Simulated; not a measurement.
We consider SiS₂ (Ibam, No. 72), described by rVV10 (PAW).

Settings: plane-wave cutoff 520 eV, 8×8×8 k mesh, Fermi–Dirac smearing 0.01 eV, scalar-relativistic PAW data made under PBE.

Cell (relaxed at this level):

```yaml
crystal:
  lattice:
    - [-2.79646, 2.74338, 4.76213]
    - [2.79646, -2.74338, 4.76213]
    - [2.79646, 2.74338, -4.76213]
  atoms:
    - { symbol: Si, position: [0.00000, 0.75000, 0.75000] }
    - { symbol: Si, position: [0.00000, 0.25000, 0.25000] }
    - { symbol: S, position: [0.66525, 0.88032, 0.78493] }
    - { symbol: S, position: [0.09539, 0.38032, 0.71507] }
    - { symbol: S, position: [0.90461, 0.61968, 0.28493] }
    - { symbol: S, position: [0.33475, 0.11968, 0.21507] }
```

Estimate the bulk modulus, band gap, pressure derivative B′ of the bulk modulus, smallest direct gap on the k points sampled and direct gap at Γ that the calculation returns.


- bulk modulus = 14.5 GPa
- band gap = 2.45 eV (indirect)
- pressure derivative B′ of the bulk modulus = 8.5
- smallest direct gap on the k points sampled = 2.78 eV
- direct gap at Γ = 3.91 eV

Note: the bulk modulus comes from volumes at which shape and atoms were relaxed.

Computed values are for the static lattice.

Cost on a shared machine: about 13 core-minutes (a rough figure).
